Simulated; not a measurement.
CO on the 1x1 (100) surface of monoclinic ZrO2 (cut with top plane 2 O), one in a 1x1 cell, started at the site 'hollow O-O-O over O at depth 6.9 Å'

Host crystal: monoclinic ZrO2, with a band gap (PBE, scalar-relativistic without spin-orbit coupling).

Level of theory: HSE06, at the PBE geometry (plane waves to 420 eV, PAW).

Set-up: 26 atoms, 9.4 Å thick at the start under the adsorbate (thin: gaps and levels are the slab's own); mesh 3x3x1; 0.01 eV smearing; dipole correction on; single point; no symmetry held, on the structure that PBE left; no spin, no spin-orbit, no U, no dispersion correction. At the end it is bonded to Zr. In PBE it is, or lies within 0.03 eV of, the lowest of the starts that converged; the order may differ at this level.

```
Property                                                                                                                                                          Result
--------------------------------------------------------------------------------------  --------------------------------------------------------------------------------
adsorption energy against CO(g) at the same level                                                                                                               -0.45 eV
change of the step from the bottom to the top vacuum level, against the clean slab                                                                              -0.78 eV
height of the binding atom over the mean of the host atoms within 0.3 Å of the top one                                                                           1.167 Å
nearest host atoms of the binding atom                                                                                            Zr at 2.56 Å, O at 2.90 Å, O at 2.99 Å
caution                                                                                 the clean host was not checked against rearrangement in a larger or rattled cell
cost                                                                                                                                      around 30 core-minutes (rough)
```

A negative adsorption energy means that the adsorbate is more stable on the surface than in its reference.
